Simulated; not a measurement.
Start of a relaxation of (MgO)7/(ScN)7 rock salt (001) superlattice on ScN:

```
CELL_PARAMETERS angstrom
      3.19008     0.00000     0.00000
      0.00000     3.19008     0.00000
      0.00000     0.00000    29.97594
ATOMIC_POSITIONS crystal
  Mg 0.00000 0.00000 0.00000
  O  0.50000 0.50000 0.00000
  Mg 0.50000 0.50000 0.06761
  O  0.00000 0.00000 0.06761
  Mg 0.00000 0.00000 0.13522
  O  0.50000 0.50000 0.13522
  Mg 0.50000 0.50000 0.20282
  O  0.00000 0.00000 0.20282
  Mg 0.00000 0.00000 0.27043
  O  0.50000 0.50000 0.27043
  Mg 0.50000 0.50000 0.33804
  O  0.00000 0.00000 0.33804
  Mg 0.00000 0.00000 0.40565
  O  0.50000 0.50000 0.40565
  Sc 0.50000 0.50000 0.47708
  N  0.00000 0.00000 0.47708
  Sc 0.00000 0.00000 0.55232
  N  0.50000 0.50000 0.55232
  Sc 0.50000 0.50000 0.62757
  N  0.00000 0.00000 0.62757
  Sc 0.00000 0.00000 0.70282
  N  0.50000 0.50000 0.70282
  Sc 0.50000 0.50000 0.77807
  N  0.00000 0.00000 0.77807
  Sc 0.00000 0.00000 0.85332
  N  0.50000 0.50000 0.85332
  Sc 0.50000 0.50000 0.92857
  N  0.00000 0.00000 0.92857
```

Method: PBE (plane waves to 420 eV, PAW). No spin–orbit coupling. Its k-point mesh 10×10×1, Fermi–Dirac width 0.01 eV.

Held fixed: cell quantities a, b, angles; free forces relaxed under 0.02 eV/Å.

Problem. What does it relax into, and how much energy is released?

Solution. The energy falls by 0.054 eV, and the end has space group P4/mmm, which the start had and the run cannot lower.

```
CELL_PARAMETERS angstrom
      3.19008     0.00000     0.00000
      0.00000     3.19008     0.00000
      0.00000     0.00000    30.21054
ATOMIC_POSITIONS crystal
  Mg 0.00000 0.00000 0.99846
  O  0.50000 0.50000 0.99915
  Mg 0.50000 0.50000 0.06697
  O  0.00000 0.00000 0.06677
  Mg 0.00000 0.00000 0.13482
  O  0.50000 0.50000 0.13487
  Mg 0.50000 0.50000 0.20282
  O  0.00000 0.00000 0.20282
  Mg 0.00000 0.00000 0.27082
  O  0.50000 0.50000 0.27078
  Mg 0.50000 0.50000 0.33868
  O  0.00000 0.00000 0.33888
  Mg 0.00000 0.00000 0.40718
  O  0.50000 0.50000 0.40649
  Sc 0.50000 0.50000 0.47925
  N  0.00000 0.00000 0.47926
  Sc 0.00000 0.00000 0.55345
  N  0.50000 0.50000 0.55343
  Sc 0.50000 0.50000 0.62816
  N  0.00000 0.00000 0.62816
  Sc 0.00000 0.00000 0.70282
  N  0.50000 0.50000 0.70282
  Sc 0.50000 0.50000 0.77748
  N  0.00000 0.00000 0.77749
  Sc 0.00000 0.00000 0.85220
  N  0.50000 0.50000 0.85222
  Sc 0.50000 0.50000 0.92639
  N  0.00000 0.00000 0.92639
```
